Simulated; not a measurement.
The parent structure is WS2 in the 2H-MoS2 type structure (space group P6_3/mmc, No. 194; a = 3.1149 Å, c = 11.7733 Å; layered, stacked along the Cartesian z axis).

Computed with PBEsol-D3(BJ), scalar-relativistic without spin-orbit coupling, earlier PAW set.

One change was made to it. Results:

```tsv
quantity	base	after
lattice parameter a	311.5 pm	310.8 pm
band gap	0.66 eV	0.60 eV
```

Question: Which change produced these results?
A) pressure 22.5 GPa
B) pressure 30 GPa
C) pressure 0.9 GPa
D) pressure 9 GPa

Answer: C, pressure 0.9 GPa. For comparison, the band gap in the other runs: pressure 9 GPa gives 0.26 eV; pressure 22.5 GPa gives zero; pressure 30 GPa gives zero.

The mesh was chosen for an insulator and is coarse for the gapless case. Spin-orbit coupling, missing from the scalar runs, can matter with W. Load acts through the strain it causes; cell and atoms are relaxed under it. No phonon test of stability was made. Competing high-pressure phases were not computed. All final runs are without spin polarisation. A zero or small gap of WS2 under pressure 9 GPa, WS2 under pressure 22.5 GPa and WS2 under pressure 30 GPa can be the functional's error rather than a property of the material.
